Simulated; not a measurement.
**A computed series for MoP: element substitutions**

Take MoP (space group P-6m2, No. 187; a = 3.206 Å, c = 3.174 Å) as the base.

Each row replaces one element on all its sites; cell and atoms are relaxed.

Levels (PAW, earlier PAW set): PBEsol (420 eV, without spin-orbit coupling); PBEsol+SOC (420 eV, spin-orbit coupling included).

Pressures by level, all at the geometries relaxed with PBEsol:

```csv
case,PBEsol,PBEsol+SOC
base,0.0 GPa,0.0 GPa
Mo → Ni,0.0 GPa,0.0 GPa
Mo → Re,0.0 GPa,0.3 GPa
P → S,0.0 GPa,0.0 GPa
```

Single points use the geometry relaxed with PBEsol. Differences between runs with and without spin-orbit coupling are approximate. No phonon test of stability was made. As relaxed here, NiP, ReP and MoS are hypothetical phases, not in the database extracts checked. Seeded moments were not kept for Mo → Ni. The runs without spin-orbit coupling are not spin-polarised. An odd electron count without spin: NiP and MoP. NiP changed shape or symmetry markedly on relaxing and may have left the parent's structure type. MoS has a high density of states at the Fermi level and may be magnetic at this level.
